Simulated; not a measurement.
Start from MgTe in the zinc blende structure (space group F-43m, No. 216; a = 6.509 Å). Axes: x, y, z lie along the cube axes.

All numbers come from PBE, scalar-relativistic without spin-orbit coupling.

One thing is altered: the cell is compressed by 2.50 % along z with no lateral relaxation; the atoms relax in the strained cell.

Q: Predict the stress tensor and what it implies for the stiffness.

A: Stress of the strained cell less that of the base (GPa, compression positive):
```
   0.78    0.00    0.00
   0.00    0.78    0.00
   0.00    0.00    1.12
```

Then −Δσ_ii/ε with ε = -0.0250 gives secant stiffness values (nonlinear terms included at this strain): C33 ≈ 45 GPa, C13 ≈ 31 GPa and C23 ≈ 31 GPa.

No phonon test of stability was made.
